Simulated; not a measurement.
Start of a relaxation of (Hf,Ti)O2 alloy cell HfTiO4 (a hypothetical ordering of Hf and Ti on the metal sites of the polar orthorhombic Pca2_1 parent structure, which lowers its symmetry), prepared with a machine-learned potential:

```yaml
crystal:
  lattice:
    - [5.69854, 0.00003, -0.00001]
    - [0.00005, 9.57840, 0.00001]
    - [0.00000, 0.00000, 5.06257]
  atoms:
    - { symbol: Ti, position: [0.56544, 0.37370, 0.30282] }
    - { symbol: Hf, position: [0.58289, 0.87514, 0.29818] }
    - { symbol: Hf, position: [0.91712, 0.37512, 0.79820] }
    - { symbol: Ti, position: [0.93456, 0.87374, 0.80279] }
    - { symbol: Ti, position: [0.43456, 0.12629, 0.80282] }
    - { symbol: Hf, position: [0.41712, 0.62485, 0.79818] }
    - { symbol: Hf, position: [0.08288, 0.12488, 0.29819] }
    - { symbol: Ti, position: [0.06545, 0.62627, 0.30279] }
    - { symbol: O, position: [0.85939, 0.49882, 0.13253] }
    - { symbol: O, position: [0.87657, 0.98077, 0.11584] }
    - { symbol: O, position: [0.62338, 0.48078, 0.61588] }
    - { symbol: O, position: [0.64063, 0.99881, 0.63250] }
    - { symbol: O, position: [0.14060, 0.00118, 0.63253] }
    - { symbol: O, position: [0.12342, 0.51924, 0.61584] }
    - { symbol: O, position: [0.37661, 0.01921, 0.11587] }
    - { symbol: O, position: [0.35936, 0.50119, 0.13251] }
    - { symbol: O, position: [0.37161, 0.23953, 0.46995] }
    - { symbol: O, position: [0.35895, 0.73347, 0.44868] }
    - { symbol: O, position: [0.14106, 0.23348, 0.94868] }
    - { symbol: O, position: [0.12839, 0.73955, 0.96995] }
    - { symbol: O, position: [0.62841, 0.26046, 0.96995] }
    - { symbol: O, position: [0.64104, 0.76653, 0.94868] }
    - { symbol: O, position: [0.85895, 0.26652, 0.44869] }
    - { symbol: O, position: [0.87159, 0.76046, 0.46995] }
```

The numbers are results of PBE (plane waves to 420 eV, PAW), not measurements. Spin–orbit coupling is left out; the runs are not spin-polarised. Its k-point mesh 4×2×4, Fermi–Dirac width 0.01 eV.

Held fixed: nothing of the cell; free forces relaxed under 0.03 eV/Å.

**Question.** What does it relax into, and how much energy is released?

**Answer.** The energy falls by about 0.02 eV, and the end has space group Pna2_1, as the start had.

```yaml
crystal:
  lattice:
    - [5.71838, 0.00002, 0.00000]
    - [0.00003, 9.53867, 0.00000]
    - [0.00000, 0.00000, 5.08430]
  atoms:
    - { symbol: Ti, position: [0.56347, 0.37403, 0.30392] }
    - { symbol: Hf, position: [0.58244, 0.87465, 0.29786] }
    - { symbol: Hf, position: [0.91756, 0.37465, 0.79786] }
    - { symbol: Ti, position: [0.93652, 0.87403, 0.80391] }
    - { symbol: Ti, position: [0.43653, 0.12597, 0.80392] }
    - { symbol: Hf, position: [0.41756, 0.62535, 0.79786] }
    - { symbol: Hf, position: [0.08244, 0.12535, 0.29786] }
    - { symbol: Ti, position: [0.06348, 0.62596, 0.30391] }
    - { symbol: O, position: [0.86086, 0.49945, 0.13239] }
    - { symbol: O, position: [0.87696, 0.98120, 0.11384] }
    - { symbol: O, position: [0.62304, 0.48120, 0.61384] }
    - { symbol: O, position: [0.63914, 0.99945, 0.63239] }
    - { symbol: O, position: [0.13914, 0.00055, 0.63239] }
    - { symbol: O, position: [0.12304, 0.51880, 0.61384] }
    - { symbol: O, position: [0.37696, 0.01880, 0.11384] }
    - { symbol: O, position: [0.36086, 0.50055, 0.13239] }
    - { symbol: O, position: [0.37150, 0.23998, 0.47014] }
    - { symbol: O, position: [0.35725, 0.73327, 0.44985] }
    - { symbol: O, position: [0.14275, 0.23327, 0.94985] }
    - { symbol: O, position: [0.12849, 0.73998, 0.97014] }
    - { symbol: O, position: [0.62850, 0.26002, 0.97014] }
    - { symbol: O, position: [0.64275, 0.76673, 0.94985] }
    - { symbol: O, position: [0.85725, 0.26673, 0.44985] }
    - { symbol: O, position: [0.87151, 0.76002, 0.47014] }
```
